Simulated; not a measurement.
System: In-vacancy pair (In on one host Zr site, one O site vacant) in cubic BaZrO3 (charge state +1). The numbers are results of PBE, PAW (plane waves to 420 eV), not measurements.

Cell of 60 host sites held at the relaxed PBE lattice; the Γ point alone; Fermi-Dirac width 0.01 eV, spin-restricted; finite-size errors left in. Static, classical nuclei. Spin-orbit coupling is left out. The cubic host may distort in such a static calculation, so the defect can set off distortions of the whole cell. The charge state is imposed; whether it is stable for some Fermi level was not computed. Forms of the defect that were not tried may lie lower. The start lies 0.057 eV above the lowest site run (PBE).

Barriers: single points on a 2×2×2 k-point mesh shifted by half a step at the bands' geometries (they differ from the bands' own by up to 0.22 eV, and are uncertain by about as much).

Relaxed starting cell (atoms counted from 1):

```
Ba12InZr11O35
1.0
    8.45454     0.00000     0.00000
    0.00000     8.45454     0.00000
    0.00000     0.00000    12.68181
Ba In Zr O
12 1 11 35
Direct
  0.99751   0.99113   0.99236
  0.00247   0.98850   0.32042
  0.00229   0.98670   0.65527
  0.99570   0.50017   0.99644
  0.00055   0.49217   0.32146
  0.99868   0.49879   0.65112
  0.50526   0.99404   0.98971
  0.50351   0.98935   0.31936
  0.50629   0.98825   0.65841
  0.50848   0.49885   0.99367
  0.50560   0.49129   0.32069
  0.51009   0.49688   0.65392
  0.25144   0.24532   0.17142
  0.25396   0.24159   0.49153
  0.25262   0.24630   0.81620
  0.25183   0.74425   0.15521
  0.25443   0.74075   0.49024
  0.25270   0.74087   0.82809
  0.75183   0.24420   0.15551
  0.75362   0.24056   0.49056
  0.75673   0.24571   0.82721
  0.75163   0.74511   0.15824
  0.75249   0.74371   0.48948
  0.75460   0.74302   0.82399
  0.25017   0.99414   0.16393
  0.24579   0.00308   0.50717
  0.24527   0.01470   0.85815
  0.25035   0.49552   0.15112
  0.24783   0.50440   0.51707
  0.24455   0.49737   0.85148
  0.75201   0.99606   0.17522
  0.74932   0.00383   0.51506
  0.73697   0.00558   0.84199
  0.75175   0.49801   0.18085
  0.74836   0.50498   0.50793
  0.73492   0.50348   0.84081
  0.00108   0.24782   0.15501
  0.00006   0.27170   0.50442
  0.00343   0.25871   0.85155
  0.99951   0.74483   0.17973
  0.99961   0.76528   0.50380
  0.99703   0.77318   0.83556
  0.50217   0.24703   0.15914
  0.50068   0.27116   0.50227
  0.48918   0.25794   0.85383
  0.50127   0.74524   0.17605
  0.49946   0.76748   0.50669
  0.49560   0.77077   0.83706
  0.24846   0.25726   0.33591
  0.25242   0.24273   0.66499
  0.24129   0.75128   0.99908
  0.25124   0.73978   0.33290
  0.24526   0.75584   0.67085
  0.74946   0.25848   0.99968
  0.75248   0.24509   0.33305
  0.74861   0.25735   0.66996
  0.75257   0.74555   0.00048
  0.74585   0.75666   0.33417
  0.74892   0.74784   0.66749
```
Cell charge +1.

End state 1 differs by these moves (Å; atoms that move under 0.08 Å are left out):

| atom | element | Δx | Δy | Δz |
|---|---|---|---|---|
| 1 | Ba | -0.03 | 0.10 | 0.06 |
| 4 | Ba | -0.04 | -0.09 | 0.09 |
| 6 | Ba | -0.08 | -0.01 | -0.01 |
| 7 | Ba | 0.02 | 0.08 | 0.10 |
| 10 | Ba | 0.02 | -0.08 | 0.12 |
| 13 | In | 0.00 | -0.01 | -0.16 |
| 15 | Zr | -0.02 | 0.14 | 0.13 |
| 25 | O | 0.01 | -0.05 | 0.21 |
| 26 | O | 0.03 | -0.01 | -0.20 |
| 27 | O | 0.04 | 1.64 | 1.60 |
| 28 | O | 0.00 | 0.06 | -0.18 |
| 29 | O | 0.02 | 0.02 | 0.17 |
| 30 | O | 0.05 | 0.00 | -0.24 |
| 31 | O | -0.01 | -0.02 | -0.10 |
| 33 | O | 0.11 | -0.07 | 0.16 |
| 36 | O | 0.13 | -0.06 | 0.01 |
| 37 | O | -0.05 | 0.00 | 0.09 |
| 39 | O | 0.02 | -0.38 | -0.28 |
| 41 | O | 0.02 | -0.05 | 0.06 |
| 42 | O | 0.09 | 0.07 | 0.01 |
| 45 | O | 0.05 | -0.37 | -0.31 |
| 48 | O | -0.01 | 0.08 | -0.01 |
| 49 | O | 0.02 | 0.13 | -0.02 |
| 50 | O | -0.01 | -0.23 | 0.06 |
| 51 | O | 0.08 | 0.30 | -0.09 |
| 52 | O | 0.00 | -0.14 | 0.00 |
| 53 | O | 0.05 | 0.29 | 0.08 |
| 55 | O | -0.02 | -0.09 | 0.00 |
| 57 | O | 0.00 | -0.15 | 0.02 |

Question: Estimate the forward and backward barriers to end state 1 that PBE, PAW returns for this input.

Answer: forward 0.51 eV, backward 0.21 eV; at the saddle point atom 27 has neighbours Zr at 1.94 Å. The saddle point's order was not checked, and it lies on a symmetry element of the cell, where a band can be held.
